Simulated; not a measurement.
Worked example: self-consistent single point of Na2Cl (P4/mmm, 6 atoms in the cell) in the unnamed code.

Method: PBEsol, PAW files made with PBE (plane waves; the unnamed code).

```xyz
6
Lattice="3.5675 0.0000 0.0000 0.0000 3.5675 0.0000 0.0000 0.0000 12.6329" Properties=species:S:1:pos:R:3 pbc="T T T"
Na     0.0000     0.0000     2.8664
Na     0.0000     0.0000     9.7665
Na     0.0000     0.0000     6.3164
Na     1.7837     1.7837     0.0000
Cl     1.7837     1.7837     4.5375
Cl     1.7837     1.7837     8.0954
```

Reference input (self-consistent single point, DFT, LDA (PW92), plane waves, PAW files made with PBE): basis.ecutwfc = 30.9 Ry; kpoints.mp_grid.grid = 8 8 2; hamiltonian.xc = lda; hamiltonian.pseudopotentials = {kind: paw} (the program's default PAW files); scf.occupations.method = fermi_dirac; scf.occupations.width = 0.01 Ry. This run's input differs from it in these lines:

Unnamed-code input:
```diff
@@ -17,3 +17,3 @@
 hamiltonian:
-  xc: lda
+  xc: pbesol
   pseudopotentials: { paw: { folder: ./paw }, kind: paw }
```

Output (repeated stretches shortened):

```
SCF iter   1: F=—  HF=-8035.096215 eV  |F-HF|=—  |Δ(HF+E_count)|=         —  Δρ=6.63e-2  dr2=1.10e1  ethr=3.10e-3  ⟨swp⟩=6.8  Hψ=4606  notcnv=0
all-band conjugate gradients solve this SCF's bands
preconditioner: auto → Kerker (q_TF=auto, 2.246 Å⁻¹)
SCF iter   2: F=—  HF=-8032.539879 eV  |F-HF|=—  |Δ(HF+E_count)|=    2.56e0  Δρ=2.47e-2  dr2=2.87e0  ethr=3.10e-3  ⟨swp⟩=3.0  Hψ=2213  notcnv=0  defer=3
   [... lines left out ...]
SCF iter  10: F=—  HF=-8031.544196 eV  |F-HF|=—  |Δ(HF+E_count)|=   2.07e-5  Δρ=7.01e-5  dr2=8.00e-6  ethr=2.75e-7  ⟨swp⟩=2.2  Hψ=1474  notcnv=0
SCF iter  11: F=—  HF=-8031.544226 eV  |F-HF|=—  |Δ(HF+E_count)|=   2.96e-5  Δρ=3.18e-5  dr2=2.03e-6  ethr=1.60e-8  ⟨swp⟩=2.0  Hψ=1655  notcnv=0
SCF iter  12: F=—  HF=-8031.544226 eV  |F-HF|=—  |Δ(HF+E_count)|=   1.28e-7  Δρ=1.34e-5  dr2=4.27e-7  ethr=4.05e-9  ⟨swp⟩=2.0  Hψ=1534  notcnv=0
SCF iter  13: F=-8031.544226 eV  HF=-8031.544226 eV  |F-HF|=7.24e-10  |Δ(HF+E_count)|=   4.69e-8  Δρ=4.05e-6  dr2=6.17e-8  ethr=2.00e-10  ⟨swp⟩=8.8  Hψ=5093  notcnv=0
SCF 1 converged in 13 iterations: F = -8031.544226 eV  dr2 = 6.17e-8
Free energy (F): -8031.544226 eV
Internal energy: -8031.476251 eV  (E = F + TS)
E sigma→0 (E₀):  -8031.510238 eV
Entropy (-TS):   -0.067975 eV (-11.329 meV/atom)
Fermi energy:    3.906740 eV
--- Forces (eV/Å), atoms counted from 1 ---
  atom   1  Na     0.00000000     0.00000000     0.13569000
  atom   2  Na     0.00000000     0.00000000    -0.13569000
  atom   3  Na     0.00000000     0.00000000     0.00000000
  atom   4  Na     0.00000000    -0.00000000     0.00000000
  atom   5  Cl     0.00000000     0.00000000     0.05038437
  atom   6  Cl     0.00000000     0.00000000    -0.05038437
--- Stress (GPa, compression-positive) ---
       -0.990531       0.000000       0.000000
        0.000000      -0.990531       0.000000
        0.000000       0.000000      -0.274881
  P = ⅓ Tr σ = -0.7520 GPa (-7.520 kbar)
  The stress holds the Pulay correction. Without it, at fixed plane waves, as pw.x and ABINIT print it: P = -0.7549 GPa
```

The run converged in 13 iterations. Against the reference run the pressure goes from -1.99 to -0.75 GPa and the largest force goes from 0.202 to 0.136 eV/Å.

The starting cell comes from a database of computed structures (which also holds hypothetical and non-ambient phases and stackings), without a prior relaxation at this level. Its lattice was rescaled by a random factor within 2.5 % of one. The unnamed code's pressure includes its estimate of the finite-basis (Pulay) stress. The run gives a metal: the bands on either side of the nominal filling overlap by about 3.2 eV, far more than the smearing width.
